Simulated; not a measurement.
Take TiAu$_{4}$ (space group I4/m, No. 87; a cell from a computed database, its experimental status unchecked) as the base.

```yaml
crystal:
  lattice:
    - [-3.22959, 3.22959, 1.98000]
    - [3.22959, -3.22959, 1.98000]
    - [3.22959, 3.22959, -1.98000]
  atoms:
    - { symbol: Ti, position: [0.00000, 0.00000, 0.00000] }
    - { symbol: Au, position: [0.20585, 0.60530, 0.81115] }
    - { symbol: Au, position: [0.79415, 0.39470, 0.18885] }
    - { symbol: Au, position: [0.39470, 0.20585, 0.60056] }
    - { symbol: Au, position: [0.60530, 0.79415, 0.39944] }
```

Cartesian axes are those of the cell as printed.

Modification: compressive biaxial strain of 2.37 % in the plane normal to [001], as in epitaxy on a mismatched substrate; the out-of-plane cell vector and the atoms relax.

Levels (PAW): PBEsol (420 eV, no spin-orbit coupling); PBEsol+SOC (420 eV, noncollinear with spin-orbit coupling).

The geometry is relaxed with PBEsol.

```
Property          Result
---------------  -------
PBEsol pressure  2.0 GPa
```

Question: Predict the pressure from PBEsol+SOC.

Answer: The pressure falls by 1.36 GPa (2.0 GPa → 0.7 GPa).

A biaxial case was relaxed in a doubled cell and then solved in the primitive one. Single points use the geometry relaxed with PBEsol. The spin-orbit shifts are approximate. Without a gap, meshes like the base's 14×14×14 leave anisotropic stresses uncertain by several tenths of a GPa, and small strain energies with them. Stability against distortions was not tested. The runs without spin-orbit coupling are not spin-polarised. TiAu4 has a high density of states at the Fermi level and may be magnetic at this level.
